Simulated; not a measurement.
Input and output of a self-consistent single point for OsRu3 (P6_3/mmc, 8 atoms in the cell) (unnamed code).

Level of theory: PBEsol with spin-orbit coupling, PAW files made with PBE (plane waves; the unnamed code).

```
OsRu3
1.0
    5.43042     0.00000     0.00000
   -2.71521     4.70288     0.00000
    0.00000     0.00000     4.29098
Ru Os
6 2
Cartesian
  4.06652   0.78745   3.21823
 -1.35131   3.91543   1.07275
  1.35131   3.91543   1.07275
  1.36390   0.78745   3.21823
  2.71521   3.12798   3.21823
  0.00000   1.57490   1.07275
  2.71521   1.56763   1.07275
  0.00000   3.13526   3.21823
```

Reference input (self-consistent single point, DFT, PBEsol, plane waves, PAW files made with PBE): kpoints.mp_grid.grid = 4 4 5; hamiltonian.xc = pbesol; hamiltonian.pseudopotentials = {kind: paw} (the program's default PAW files); scf.occupations.method = fermi_dirac; scf.occupations.width = 0.136 eV. This run's input differs from it in these lines:

Unnamed-code input:
```diff
@@ -18,3 +18,6 @@
   xc: pbesol
-  pseudopotentials: { paw: { folder: ./paw }, kind: paw }
+  pseudopotentials: { paw: { folder: ./paw }, kind: paw_fr }
+magnetization:
+  noncollinear: true
+  spin_orbit: true
 scf:
```

Output (repeated stretches shortened):

```
SCF iter   1: F=—  HF=-57477.830103 eV  |F-HF|=—  |Δ(HF+E_count)|=         —  Δρ=1.48e-1  dr2=3.24e1  dr2_m=0.00e0 (ungated)  ethr=3.10e-3  |M|=0.00e0 ∫|m|=0.00e0 μB  |m|>n=0.0e0 m-floor=0.0e0 τ_xc=0.0e0  β_m=0.30  ⟨swp⟩=5.9  Hψ=4203  notcnv=0  defer=8
all-band conjugate gradients solve this SCF's bands
preconditioner: auto → Kerker (q_TF=auto, 2.800 Å⁻¹)
spin=Noncollinear: Kerker preconditioning applied to the charge; magnetization (m_x, m_y, m_z) channels mix plain (no charge-response kernel on spin).
   [... lines left out ...]
SCF iter   8: F=—  HF=-57471.085984 eV  |F-HF|=—  |Δ(HF+E_count)|=   2.52e-8  Δρ=1.10e-5  dr2=1.78e-7  dr2_m=0.00e0 (ungated)  ethr=1.32e-9  |M|=0.00e0 ∫|m|=0.00e0 μB  |m|>n=0.0e0 m-floor=0.0e0 τ_xc=0.0e0  β_m=0.99  ⟨swp⟩=1.3  Hψ=941  notcnv=0  defer=22
SCF iter   9: F=-57471.085984 eV  HF=-57471.085984 eV  |F-HF|=2.26e-9  |Δ(HF+E_count)|=   1.16e-8  Δρ=1.33e-6  dr2=3.09e-9  dr2_m=0.00e0 (ungated)  ethr=7.81e-11  |M|=0.00e0 ∫|m|=0.00e0 μB  |m|>n=0.0e0 m-floor=0.0e0 τ_xc=0.0e0  ⟨swp⟩=7.2  Hψ=3045  notcnv=0
SCF 1 converged in 9 iterations: F = -57471.085984 eV  dr2 = 3.09e-9
Magnetization: |M| = 0.0000 μB,  M = (+0.0000, +0.0000, +0.0000) μB
Absolute magnetization: 0.0000 μB (∫|m|)
  site 0: m = (+0.0000, +0.0000, +0.0000) μB, |m| = 0.0000 μB  (R = 1.09 Å)
  site 1: m = (+0.0000, +0.0000, +0.0000) μB, |m| = 0.0000 μB  (R = 1.09 Å)
  site 2: m = (+0.0000, +0.0000, +0.0000) μB, |m| = 0.0000 μB  (R = 1.09 Å)
  site 3: m = (+0.0000, +0.0000, +0.0000) μB, |m| = 0.0000 μB  (R = 1.09 Å)
  site 4: m = (+0.0000, +0.0000, +0.0000) μB, |m| = 0.0000 μB  (R = 1.09 Å)
  site 5: m = (+0.0000, +0.0000, +0.0000) μB, |m| = 0.0000 μB  (R = 1.09 Å)
  site 6: m = (+0.0000, +0.0000, +0.0000) μB, |m| = 0.0000 μB  (R = 1.09 Å)
  site 7: m = (+0.0000, +0.0000, +0.0000) μB, |m| = 0.0000 μB  (R = 1.09 Å)
Free energy (F): -57471.085984 eV
   [... lines left out ...]
Fermi energy:    23.772835 eV
   [... lines left out ...]
  atom   8  Os     0.00000000    -0.00000000    -0.00000000
--- Stress (GPa, compression-positive) ---
       -6.085126       0.000000       0.000000
       -0.000000      -6.085126      -0.000000
        0.000000      -0.000000      -5.828677
  P = ⅓ Tr σ = -5.9996 GPa (-59.996 kbar)
  The stress holds the Pulay correction. Without it, at fixed plane waves, as pw.x and ABINIT print it: P = -6.2772 GPa
```

The run converged in 9 iterations. Against the reference run the pressure goes from -6.26 to -6.00 GPa and the largest force goes from 0.055 to 0.062 eV/Å.

The starting cell comes from a database of computed structures (which also holds hypothetical and non-ambient phases and stackings), without a prior relaxation at this level. With a pressure of about -6 GPa the cell is away from its equilibrium volume at this level. The unnamed code's pressure includes its estimate of the finite-basis (Pulay) stress.

Cost on one core of a shared machine: roughly 40 s.
